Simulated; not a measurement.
# Quick settings and what they miss: Ge (P-1, 2 atoms in the cell)

Self-consistent single point.

```yaml
crystal:
  lattice:
    - [0.00000, 2.83743, 2.83743]
    - [2.83743, 0.00000, 2.83743]
    - [2.83743, 2.83743, 0.00000]
  atoms:
    - { symbol: Ge, position: [0.50338, 0.50284, 0.49837] }
    - { symbol: Ge, position: [0.74662, 0.74716, 0.75163] }
```

Computed with PBE (plane waves, PAW).

Base settings: basis.ecutwfc = 30.9 Ry; kpoints.mp_grid.grid = 10 10 10; hamiltonian.xc = pbe; hamiltonian.pseudopotentials = {kind: paw} (the program's default PAW files); scf.occupations.method = cold; scf.occupations.width = 0.02 Ry.

Tight run (finer mesh or higher cutoff; not a proven limit): basis.ecutwfc: 30.9 Ry → 43.4 Ry; kpoints.mp_grid.grid: 10 10 10 → 14 14 14; scf.convergence.dr2_threshold: default (1e-07 eV) → 1e-09 eV. It gave pressure 3.03 GPa; largest force (vector length) 0.417 eV/Å.

Quick runs, as changes from the base:
- A: the base itself
- B: basis.ecutwfc: 30.9 Ry → 18.4 Ry; kpoints.mp_grid.grid: 10 10 10 → 6 6 6; scf.occupations.method: cold → fermi_dirac; scf.occupations.width: 0.02 Ry → 0.0367 Ry
- C: basis.ecutwfc: 30.9 Ry → 21.7 Ry; kpoints.mp_grid.grid: 10 10 10 → 8 8 8
- D: basis.ecutwfc: 30.9 Ry → 15.4 Ry; kpoints.mp_grid.grid: 10 10 10 → 4 4 4; scf.occupations.method: cold → fermi_dirac
- E: basis.ecutwfc: 30.9 Ry → 15.4 Ry; kpoints.mp_grid.grid: 10 10 10 → 8 8 8; hamiltonian.xc: pbe → lda; scf.occupations.width: 0.02 Ry → 0.0147 Ry; kpoints.mp_grid.shift: default → 0.5 0.5 0.5 [LDA (PW92)]
- F: basis.ecutwfc: 30.9 Ry → 21.7 Ry; kpoints.mp_grid.grid: 10 10 10 → 4 4 4; scf.occupations.method: cold → fermi_dirac; scf.occupations.width: 0.02 Ry → 0.0367 Ry

Energies are extrapolated to zero smearing width, which holds to low order in the width alone.

Dashes: energy of E, another energy zero.

† marks runs with another functional, U, potentials or spin treatment: their distance from the tight run is not a convergence error alone.

The count of work is k-points × plane waves × bands × iterations; it is no time. 

Pressures in the table are the program's without its Pulay estimate, at a fixed set of plane waves; the tight run's value above holds the estimate.

The starting cell comes from a database of computed structures (which also holds hypothetical and non-ambient phases and stackings), without a prior relaxation at this level. Its atoms were displaced at random from the sites of space group no. 227. In the base run, with a pressure of about 3 GPa the cell is away from its equilibrium volume at this level.

| run | energy less tight (meV/atom) | pressure less tight (GPa) | largest miss in a force vector (eV/Å) | count of work / tight |
|---|---|---|---|---|
| A | 2.8 | -0.03 | 0.009 | 0.17 |
| B | 1295.0 | -59.41 | 0.023 | 0.020 |
| C | 173.4 | -11.09 | 0.017 | 0.053 |
| D | 6266.4 | -219.03 | 0.203 | 0.0056 |
| E† | – | -221.84 | 0.137 | 0.038 |
| F | 315.8 | -8.74 | 0.080 | 0.0082 |

Among the runs at the tight run's level, the energy misses run from 2.8 to 6266.4 meV/atom.

Keys are those of the program.
